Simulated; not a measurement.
CdS under load (space group P6_3mc), PBE with spin-orbit coupling, rigid bands. Condition of this run: hydrostatic pressure of -1.6 GPa (compression positive) (the target of the relaxation). Band gap 1.16 eV, N_c = 1.26e18 cm⁻³ and N_v = 4.78e19 cm⁻³ at 300 K, conductivity masses along y (a = (4.16, 0.00, 0.00) Å; b = (-2.08, 3.60, 0.00) Å; c = (0.00, 0.00, 6.77) Å) of 0.145 mₑ (electrons) and 1.25 mₑ (holes). Take k_BT = 0.02585 eV.

### Question
What built-in voltage has an abrupt junction with N_A = 1e17 and N_D = 1e17 cm⁻³, all dopants ionised?

### Answer
V_bi = E_g/e − (k_BT/e) ln(N_c N_v/(N_A N_D)) = 1.16 − 0.02585 × 8.70 = 0.94 V, for the computed gap.

### Question
A film of it is 8 nm thick, with its normal along the direction named. Estimate the confinement energies in an infinite well.

### Answer
ħ²π²/(2m t²) = 0.376 eV·nm²/(m/mₑ × t²) gives 40.5 meV for electrons and 4.70 meV for holes, so the gap would widen to about 1.21 eV. Finite barriers and nonparabolic bands lower this, and with several valleys or bands the heaviest mass along the normal sets the lowest level, not this average.

### Question
What thermal injection velocity √(2k_BT/πm) limits a ballistic channel along the direction named?

### Answer
1.41e7 cm/s for electrons and 4.81e6 cm/s for holes, a ratio of √(m_h/m_e) = 2.94, for dilute carriers.

Rigid bands with the computed gap; masses take one relaxation time for all states. Geometry: cell and atoms relaxed with PBEsol.
